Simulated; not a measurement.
Fermi-surface data of WC (Pm-3m)

Given:

```
CELL_PARAMETERS angstrom
      2.70246     0.00000     0.00000
      0.00000     2.70246     0.00000
      0.00000     0.00000     2.70246
ATOMIC_POSITIONS crystal
  W  0.00000 0.00000 0.00000
  C  0.50000 0.50000 0.50000
```

All values below come from PBEsol, rigid bands (plane waves, PAW, scalar-relativistic). How the cell was made: cell and atoms relaxed with PBEsol.

- density of states at the Fermi level: 0.675 states/(eV·cell), both spins
- bare Sommerfeld coefficient: 0.80 mJ/(mol of atoms·K²)
- Drude plasma energy: 7.6 eV
- root-mean-square Fermi velocity: 8.0e5 m/s
- resistivity times τ: 8.5 ×10⁻²² Ω·m·s

A metal at this level (no band gap); rigid bands, thermally averaged at 300 K, both spins. Spin-orbit coupling is left out, which matters with elements this heavy. τ is one relaxation time for all states.

WC (Pm-3m) is not the form stable at room temperature and pressure; it is a metastable, high-pressure, high- or low-temperature or hypothetical form.
